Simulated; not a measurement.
A structure of MoS2 on MoS2 on MoS2 on MoS2 on MoS2 (MoS2 trigonal-prismatic (1H); facing S atop S, which symmetry holds and which is mostly a maximum against sliding) off equilibrium:

```yaml
crystal:
  lattice:
    - [3.15398, 0.00000, 0.00000]
    - [-1.57699, 2.73143, 0.00000]
    - [0.00000, 0.00000, 46.00000]
  atoms:
    - { symbol: S, position: [0.66667, 0.33333, 0.19565] }
    - { symbol: Mo, position: [0.33333, 0.66667, 0.22957] }
    - { symbol: S, position: [0.66667, 0.33333, 0.26348] }
    - { symbol: S, position: [0.66667, 0.33333, 0.33087] }
    - { symbol: Mo, position: [0.00000, 0.00000, 0.36478] }
    - { symbol: S, position: [0.66667, 0.33333, 0.39870] }
    - { symbol: S, position: [0.66667, 0.33333, 0.46609] }
    - { symbol: Mo, position: [0.33333, 0.66667, 0.50000] }
    - { symbol: S, position: [0.66667, 0.33333, 0.53391] }
    - { symbol: S, position: [0.66667, 0.33333, 0.60130] }
    - { symbol: Mo, position: [0.00000, 0.00000, 0.63522] }
    - { symbol: S, position: [0.66667, 0.33333, 0.66913] }
    - { symbol: S, position: [0.66667, 0.33333, 0.73652] }
    - { symbol: Mo, position: [0.33333, 0.66667, 0.77043] }
    - { symbol: S, position: [0.66667, 0.33333, 0.80435] }
```

All values below come from PBE+D3(BJ) (plane waves to 420 eV, PAW). Spin–orbit coupling is left out; the runs are not spin-polarised. Its k-point mesh 12×12×1, Fermi–Dirac width 0.01 eV. A dipole correction is on.

### Question
What forces act on the atoms (eV/Å, in the order given)?

### Answer
```csv
atom,Fx,Fy,Fz
S1,0.000,0.000,-0.136
Mo2,0.000,0.000,-0.003
S3,0.000,0.000,-0.187
S4,0.000,0.000,0.197
Mo5,0.000,0.000,0.002
S6,0.000,0.000,-0.195
S7,0.000,0.000,0.195
Mo8,0.000,0.000,0.000
S9,0.000,0.000,-0.195
S10,0.000,0.000,0.195
Mo11,0.000,0.000,-0.002
S12,0.000,0.000,-0.197
S13,0.000,0.000,0.187
Mo14,0.000,0.000,0.003
S15,0.000,0.000,0.136
```
